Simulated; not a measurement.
Starting structure for H2 on the (0001) surface of quartz-type GeO2 (a metastable polymorph) (every outer O closed by H; a constructed slab, bottom: O), one in a cell of 22 Å², started at the site 'top H #2'.

Host crystal: quartz-type GeO2, with a band gap (PBE, scalar-relativistic without spin-orbit coupling).

```yaml
crystal:
  lattice:
    - [5.09018, 0.00000, 0.00000]
    - [-2.54509, 4.40823, 0.00000]
    - [0.00000, 0.00000, 29.50000]
  atoms:
    - { symbol: O, position: [0.60225, 0.76653, 0.36411] }
    - { symbol: O, position: [0.28752, 0.09271, 0.37404] }
    - { symbol: Ge, position: [0.41913, 0.44698, 0.40092] }
    - { symbol: O, position: [0.06489, 0.41228, 0.41565] }
    - { symbol: O, position: [0.62905, 0.52883, 0.45214] }
    - { symbol: Ge, position: [0.94908, 0.49977, 0.46728] }
    - { symbol: O, position: [0.22978, 0.85543, 0.48865] }
    - { symbol: O, position: [0.86023, 0.22508, 0.51028] }
    - { symbol: Ge, position: [0.50456, 0.94449, 0.53165] }
    - { symbol: O, position: [0.53369, 0.62453, 0.54680] }
    - { symbol: O, position: [0.41803, 0.06085, 0.58331] }
    - { symbol: Ge, position: [0.45348, 0.41540, 0.59806] }
    - { symbol: O, position: [0.10040, 0.28464, 0.62526] }
    - { symbol: O, position: [0.77431, 0.59853, 0.63465] }
    - { symbol: H, position: [0.82468, 0.86382, 0.36625] }
    - { symbol: H, position: [0.43445, 0.02195, 0.36918] }
    - { symbol: H, position: [0.02908, 0.43143, 0.62983] }
    - { symbol: H, position: [0.87108, 0.82097, 0.63271] }
    - { symbol: H, position: [0.95443, 0.43143, 0.69228] }
    - { symbol: H, position: [0.10373, 0.43143, 0.69228] }
```

The numbers are results of PBE with D3(BJ) dispersion (plane waves to 420 eV, PAW), not measurements.

Set-up: 20 atoms, 8.0 Å thick at the start with caps and adatoms under the adsorbate (thin: gaps and levels are the slab's own); mesh 5x5x1; 0.01 eV smearing; dipole correction on; 9 atoms held, the rest relaxed; no symmetry held; no spin, no spin-orbit, no U. Held atoms (counted from 1): 1, 2, 3, 4, 5, 6, 7, 15, 16.

Which atoms move most when this structure relaxes, how far, and what energy is gained?

the energy falls by 0.33 eV. At the end no host atom lies within bonding distance. In D3-corrected PBE it is, or lies within 0.03 eV of, the lowest of the starts that converged. Moves over a fifth of the largest (Å, atoms counted from 1):

| atom | Δx | Δy | Δz |
|---|---|---|---|
| H20 | 0.62 | 2.44 | -0.12 |
| H19 | 0.74 | 2.05 | 0.00 |

Path of the relaxation:

```tsv
step	E − E_final (eV)	largest force component (eV/Å)
1	0.331	0.693
5	0.036	0.107
9	0.030	0.024
13	0.024	0.134
18	0.010	0.117
22	0.001	0.175
27	0.000	0.033
31	0.000	0.017
```
